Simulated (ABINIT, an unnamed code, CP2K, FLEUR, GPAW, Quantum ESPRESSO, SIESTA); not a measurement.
CaF (P6_3mc, 4 atoms in the cell) computed with different codes at matched settings

Self-consistent single point.

```xyz
4
Lattice="3.9532 0.0000 0.0000 -1.9766 3.4236 0.0000 0.0000 0.0000 6.4364" Properties=species:S:1:pos:R:3 pbc="T T T"
Ca     0.0000     2.2824     6.4356
Ca     1.9766     1.1412     3.2174
F      0.0000     2.2824     2.4144
F      1.9766     1.1412     5.6326
```

All programs got the same cell, k-point mesh and kind of occupations (in the unnamed code's words: kpoints.mp_grid.grid = 13 13 7; scf.occupations.method = gaussian; scf.occupations.width = 0.01 Ry); potentials, basis and cutoffs are each program's usual ones.

```csv
code,model,pressure (GPa),largest force (eV/Å),k-points,cutoff
Quantum ESPRESSO,"PBEsol, GBRV 1.5 ultrasoft (PBESOL) pseudopotentials",-1.69,0.004,84,40 Ry
unnamed code,"PBEsol, PAW files made with PBE",-1.66,0.003,84,default
CP2K,"PBEsol, GPW, DZVP-MOLOPT-SR-GTH basis, GTH-PBE potentials (GTH_POTENTIALS)",-0.01,0.010,592,grid 550 Ry
GPAW,"PBEsol, GPAW PAW datasets PBEsol (made by gpaw-setup)",–,0.005,84,950 eV
SIESTA,"GGA PBEsol, numerical atomic orbitals DZP, PseudoDojo PBEsol standard norm-conserving potentials (rewritten from UPF to PSML)",1.37,0.084,592,grid 400 Ry
FLEUR,"PBEsol, all-electron FLAPW (FLEUR), scalar-relativistic valence",–,0.005,84,Kmax 3.9 1/bohr
ABINIT,"PBEsol, norm-conserving pseudopotentials (PseudoDojo nc-sr-04 PBEsol standard)",-1.58,0.003,84,42 Ha
```

A dash marks a value that a program does not give, or that is left out as unsure.

No clean gap comes from Quantum ESPRESSO, the unnamed code, CP2K, GPAW, SIESTA and ABINIT: levels at the Fermi energy touch, overlap or are partly filled at this smearing.

The spread over the programs that give each value: pressure within 3.06 GPa; largest force within 0.081 eV/Å.

The starting cell comes from a database of computed structures (which also holds hypothetical and non-ambient phases and stackings), without a prior relaxation at this level. On the unnamed code's run: The run gives no clean gap (levels at the Fermi energy touch, overlap or are partly filled at this smearing), which alone does not show that the compound is a metal.

Problem. Why do the programs differ, and what cannot be compared?

Solution. Differences of this kind can come from the potentials, where these differ, and from what each basis and cutoff leave unconverged. The zero of total energies and Fermi levels follows the potentials and each program's conventions, so they are not compared here. CP2K and SIESTA use small atom-centred bases, whose incompleteness enters pressures, forces and empty levels differently from a plane-wave cutoff. CP2K's forces do not sum to zero: all four atoms are pushed the same way along c, so its largest force is mostly a numerical drift and not a pull between the atoms. FLEUR treats all electrons, but the usual bases taken here (sphere radii, linearisation, local orbitals, empty states) were not tested for convergence, so the values are no reference for the others. The unnamed code's pressure is given at a fixed set of plane waves, as the other plane-wave codes print theirs; with its correction for the finite basis it is -1.49 GPa. The unnamed code's smearing width was typed in Ry to four decimals, and it matches the others to well under one per cent. The pressure of GPAW is left out: its cutoff lies under the one at which its stress was checked. The programs reduce the same mesh by symmetry to different extents, which changes the work and not the result. In the pressure, CP2K (by 1.65) and SIESTA (by 3.03) lie more than 1 GPa from the median of the plane-wave programs. In the force vectors, SIESTA (by 0.080) lies more than 0.08 eV/Å from the median of the plane-wave programs.

Left out of this page: Elk (unsound by tests on forces, stress, charge or solver warnings).

Keys are those of the unnamed code.
